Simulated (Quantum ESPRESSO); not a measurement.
**A self-consistent single point of Ga4B2O9 (Cm, 30 atoms in the cell) with Quantum ESPRESSO**

Level of theory: LDA (PW92), PseudoDojo standard norm-conserving (LDA) pseudopotentials (plane waves; Quantum ESPRESSO 7.5).

Input:

```fortran
&control
 calculation = 'scf'
 prefix = 'pwscf'
 outdir = './tmp/'
 pseudo_dir = './'
 tprnfor = .true.
 tstress = .true.
/
&system
 ibrav = 0
 nat = 30
 ntyp = 3
 ecutwfc = 85
 occupations = 'fixed'
 nbnd = 116
/
&electrons
 conv_thr = 1.0d-10
 mixing_beta = 0.7
/
ATOMIC_SPECIES
Ga    69.7230  Ga.upf
B     10.8100  B.upf
O     15.9990  O.upf
CELL_PARAMETERS angstrom
   7.61697700    -2.88949700     0.00000000
   7.61697700     2.88949700     0.00000000
  -7.57096400     0.00000000     7.82579100
ATOMIC_POSITIONS alat
Ga    0.00538249   -0.17803834    0.48131731
Ga    0.00538249    0.17803834    0.48131731
Ga    0.64197057    0.00000000    0.60750400
Ga    0.29472350    0.00000000    0.32873285
Ga    0.46946958    0.17913077    0.00864556
Ga    0.46946958   -0.17913077    0.00864556
Ga    0.29914811    0.00000000    0.70438226
Ga    0.78730735    0.00000000    0.16905904
B    -0.19708097    0.00000000    0.20591793
B    -0.71759859    0.00000000    0.74467055
B    -0.23925102    0.00000000    0.70963683
B     1.13112039    0.00000000    0.21044244
O    -0.19028723   -0.14682594    0.63784029
O    -0.19028723    0.14682594    0.63784029
O     1.12005068    0.15052177    0.32502487
O     1.12005068   -0.15052177    0.32502487
O     0.52567047    0.00000000    0.81628457
O     0.41667594    0.00000000    0.14147972
O    -0.09571603    0.00000000    0.33844469
O     1.02831584    0.00000000    0.62976150
O     0.68329296    0.20762627    0.13612908
O     0.68329296   -0.20762627    0.13612908
O     0.28447644   -0.20983951    0.80426725
O     0.28447644    0.20983951    0.80426725
O    -0.33309654    0.00000000    0.84939705
O     1.29269643    0.00000000    0.12636921
O     0.79738308    0.00000000    0.40541893
O     0.11258357    0.00000000    0.57758077
O     0.43553241    0.00000000    0.51162478
O     0.99523339    0.00000000    0.09659007
K_POINTS automatic
3 3 2  1 1 1
```

Output, abridged:

```
     Message from routine setup:
     using ibrav=0 with symmetry is DISCOURAGED, use correct ibrav instead
     G-vector sticks info
     --------------------
     sticks:   dense  smooth     PW     G-vecs:    dense   smooth      PW
     Sum        4249    4249   1165               246073   246073   35297

     bravais-lattice index     =            0
     lattice parameter (alat)  =      15.3949  a.u.
     unit-cell volume          =    2324.6616 (a.u.)^3
     number of atoms/cell      =           30
     number of atomic types    =            3
     number of electrons       =       224.00
     number of Kohn-Sham states=          116
     kinetic-energy cutoff     =      85.0000  Ry
     charge density cutoff     =     340.0000  Ry
     scf convergence threshold =      1.0E-10
     mixing beta               =       0.7000
     number of iterations used =            8  plain     mixing
     Exchange-correlation= SLA  PW   NOGX NOGC
                           (   1   4   0   0   0   0   0)

     crystal axes: (cart. coord. in units of alat)
               a(1) = (   0.934985  -0.354686   0.000000 )
               a(2) = (   0.934985   0.354686   0.000000 )
               a(3) = (  -0.929337   0.000000   0.960617 )

     reciprocal axes: (cart. coord. in units 2 pi/alat)
               b(1) = (  0.534768 -1.409696  0.517354 )
               b(2) = (  0.534768  1.409696  0.517354 )
               b(3) = ( -0.000000  0.000000  1.040997 )

     ./Ga.upf
     Pseudo is Norm-conserving + core correction, Zval = 13.0
     Using radial grid of 1858 points,  6 beta functions with:

     ./B.upf
     Pseudo is Norm-conserving + core correction, Zval =  3.0
     Using radial grid of 1498 points,  4 beta functions with:

     ./O.upf
     Pseudo is Norm-conserving + core correction, Zval =  6.0
     Using radial grid of  926 points,  5 beta functions with:

     atomic species   valence    mass     pseudopotential
   [... lines left out ...]
         6        Ga     tau(   6) = (   0.4694696  -0.1791308   0.0086456  )
   [... 19 lines left out ...]
        26        O      tau(  26) = (   1.2926964   0.0000000   0.1263692  )
        27        O      tau(  27) = (   0.7973831   0.0000000   0.4054189  )
        28        O      tau(  28) = (   0.1125836   0.0000000   0.5775808  )
        29        O      tau(  29) = (   0.4355324   0.0000000   0.5116248  )
        30        O      tau(  30) = (   0.9952334   0.0000000   0.0965901  )

     number of k points=     6
                       cart. coord. in units 2pi/alat
        k(    1) = (   0.1782559   0.0000000   0.4327008), wk =   0.2222222
        k(    2) = (   0.1782559   0.0000000  -0.0877979), wk =   0.2222222
        k(    3) = (  -0.1782559  -0.9397976   0.0877979), wk =   0.4444444
        k(    4) = (  -0.1782559  -0.9397976  -0.4327008), wk =   0.4444444
        k(    5) = (  -0.0000000  -0.4698988   0.2602493), wk =   0.4444444
        k(    6) = (  -0.5347677   0.0000000  -0.2571051), wk =   0.2222222

     Dense  grid:   246073 G-vectors     FFT dimensions: (  96,  96, 125)

     Initial potential from superposition of free atoms

     starting charge     223.9826, renormalised to     224.0000
     Self-consistent Calculation

     iteration #  1     ecut=    85.00 Ry     beta= 0.70
     Davidson diagonalization with overlap
     ethr =  1.00E-02,  avg # of iterations =  2.0

     total energy              =   -1838.78180336 Ry
     estimated scf accuracy    <       6.12552822 Ry

     iteration #  2     ecut=    85.00 Ry     beta= 0.70
     Davidson diagonalization with overlap
     ethr =  2.73E-03,  avg # of iterations =  3.0

     total energy              =   -1840.62586113 Ry
     estimated scf accuracy    <       4.97047933 Ry

     iteration #  3     ecut=    85.00 Ry     beta= 0.70
     Davidson diagonalization with overlap
     ethr =  2.22E-03,  avg # of iterations =  2.0

     total energy              =   -1841.43934542 Ry
     estimated scf accuracy    <       0.11844860 Ry

   [... 11 blocks of this kind left out ...]

     iteration # 15     ecut=    85.00 Ry     beta= 0.70
     Davidson diagonalization with overlap
     ethr =  1.06E-12,  avg # of iterations =  2.0

     total energy              =   -1841.51934541 Ry
     estimated scf accuracy    <          1.1E-10 Ry

     iteration # 16     ecut=    85.00 Ry     beta= 0.70
     Davidson diagonalization with overlap
     ethr =  1.00E-13,  avg # of iterations =  4.0
     End of self-consistent calculation

          k = 0.1783 0.0000 0.4327 ( 30723 PWs)   bands (ev):

   -14.0542 -13.9370 -13.6144 -13.1418 -12.8518 -12.6792 -12.5879 -12.5060
   -12.4926 -12.4082 -12.3364 -12.2629 -12.1889 -12.1104 -11.9394 -11.5714
   -11.4830 -11.0409  -8.2062  -8.1723  -8.1212  -8.0979  -8.0684  -8.0203
    -7.9938  -7.9805  -7.9431  -7.9334  -7.8982  -7.8820  -7.8660  -7.8532
    -7.8428  -7.7940  -7.7917  -7.7712  -7.7611  -7.7147  -7.6996  -7.6742
    -7.6558  -7.6415  -7.6250  -7.6146  -7.5877  -7.5813  -7.5783  -7.5663
    -7.5583  -7.5513  -7.5282  -7.5009  -7.4202  -7.3769  -7.3300  -7.2063
    -6.9212  -6.8089  -2.8991  -2.5348  -2.3035  -2.0828  -1.8833  -1.6598
    -1.4683  -1.4207  -0.9876  -0.5043  -0.1137   0.0532   0.1681   0.2083
     0.6565   0.8009   0.9237   0.9626   1.1236   1.3102   1.3777   1.5406
     1.7161   1.7351   1.8998   2.2321   2.2878   2.3672   2.5728   2.6038
     2.7304   2.8906   3.0216   3.2689   3.3028   3.3457   3.5532   3.6366
     3.6638   3.8817   3.9240   3.9822   4.0341   4.1957   4.1986   4.2475
     4.3200   4.4233   4.4380   4.6112   4.7081   4.7931   5.2241   5.8167
     9.3740   9.9317  10.6849  10.9088

          k = 0.1783 0.0000-0.0878 ( 30753 PWs)   bands (ev):

   -14.1756 -13.6931 -13.6669 -13.2084 -12.9162 -12.6382 -12.5837 -12.5106
   -12.4946 -12.3730 -12.3360 -12.2260 -12.1992 -12.1045 -12.0037 -11.5536
   -11.4833 -11.0425  -8.2084  -8.1655  -8.1210  -8.1015  -8.0681  -8.0202
    -7.9932  -7.9825  -7.9441  -7.9146  -7.9020  -7.8949  -7.8723  -7.8509
    -7.8225  -7.7942  -7.7787  -7.7599  -7.7574  -7.7362  -7.6943  -7.6745
    -7.6659  -7.6595  -7.6166  -7.6152  -7.5859  -7.5790  -7.5739  -7.5637
    -7.5584  -7.5479  -7.5272  -7.5011  -7.4819  -7.3838  -7.3314  -7.1979
    -6.9677  -6.7104  -2.7968  -2.6502  -2.3743  -2.1882  -1.7154  -1.5645
    -1.5259  -1.3328  -0.8822  -0.4409  -0.3375  -0.0078   0.0515   0.1899
     0.5429   0.5864   1.0156   1.1297   1.1786   1.3221   1.4559   1.4674
     1.7136   1.7524   1.8497   2.0088   2.4769   2.5246   2.5897   2.7754
     2.8728   2.9886   3.0874   3.1158   3.2895   3.3814   3.4857   3.6410
   [... lines left out ...]
     highest occupied, lowest unoccupied level (ev):     5.8230    8.7589
!    total energy              =   -1841.51934541 Ry
   [... lines left out ...]

     convergence has been achieved in  16 iterations

     Forces acting on atoms (cartesian axes, Ry/au):

     atom    1 type  1   force =     0.00314304    0.00167548   -0.00072074
     atom    2 type  1   force =     0.00314304   -0.00167548   -0.00072074
     atom    3 type  1   force =    -0.00339392    0.00000000    0.00074971
     atom    4 type  1   force =     0.00170912    0.00000000   -0.00207761
     atom    5 type  1   force =    -0.00101280   -0.00115016    0.00127786
     atom    6 type  1   force =    -0.00101280    0.00115016    0.00127786
   [... 19 lines left out ...]
     atom   26 type  3   force =    -0.00259845    0.00000000   -0.00674563
     atom   27 type  3   force =     0.01031120    0.00000000    0.00545869
     atom   28 type  3   force =    -0.00032951    0.00000000   -0.00928064
     atom   29 type  3   force =    -0.00458550    0.00000000    0.01139213
     atom   30 type  3   force =    -0.00589870    0.00000000    0.02113987

     Total force =     0.038976     Total SCF correction =     0.000012

          total   stress  (Ry/bohr**3)                   (kbar)     P=      -77.62
  -0.00049704   0.00000000  -0.00001018          -73.12        0.00       -1.50
   0.00000000  -0.00059902   0.00000000            0.00      -88.12        0.00
  -0.00001018   0.00000000  -0.00048682           -1.50        0.00      -71.61

   JOB DONE.
```

The run converged in 16 iterations.

The starting cell comes from a database of computed structures (which also holds hypothetical and non-ambient phases and stackings), without a prior relaxation at this level. Its lattice was rescaled by a random factor within 2.5 % of one. With a pressure of about -8 GPa the cell is away from its equilibrium volume at this level. The shifted mesh does not hold Γ, so a gap read on it misses any band edge there.

Cost on one core of a shared machine: roughly 30 min.
